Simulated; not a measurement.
Adsorption energy and surface dipole of N on the 1x1 (111) surface of fcc Ag, one in a 2x2 cell, started at the site 'hollow Ag-Ag-Ag over Ag at depth 4.7 Å', worked from the runs' numbers; total energies count from the potentials' own zero.

Computed with PBE (plane waves to 420 eV, PAW).

Slab: 17 atoms, 7.1 Å thick at the start under the adsorbate (thin: gaps and levels are the slab's own); k 6x6x1, smearing 0.1 eV, dipole-corrected; 8 atoms held, the rest relaxed; symmetry of the start imposed; spin-polarised, no spin-orbit, no U, no dispersion correction. The starting moment vanished. At the end it is bonded to 3 Ag. In PBE it is, or lies within 0.03 eV of, the lowest of the starts that converged.

```json
[
 {"quantity": "slab with the adsorbate", "value": "-121827.088 eV"},
 {"quantity": "clean slab, same cell and mesh", "value": "-121446.106 eV"},
 {"quantity": "reference, ½ N2(g)", "value": "-384.013 eV"},
 {"quantity": "area of the cell", "value": "29.81 Å²"},
 {"quantity": "change of the step from the bottom to the top vacuum level", "value": "1.053 eV"}
]
```

Question: What is the adsorption energy against this reference?

Answer: E(slab + adsorbate) − E(slab) − E(reference) = 3.03 eV, so in this state the adsorbate is less stable than in the reference, at a coverage of 3.35 a nm².

Question: What dipole does adsorption add to the slab along the outward normal (Helmholtz relation, ε₀ = 0.005526 e/(V·Å))?

Answer: p = −ε₀·A·ΔV = -0.173 e·Å = -0.83 D; its negative end points to the vacuum, which raises the vacuum level.
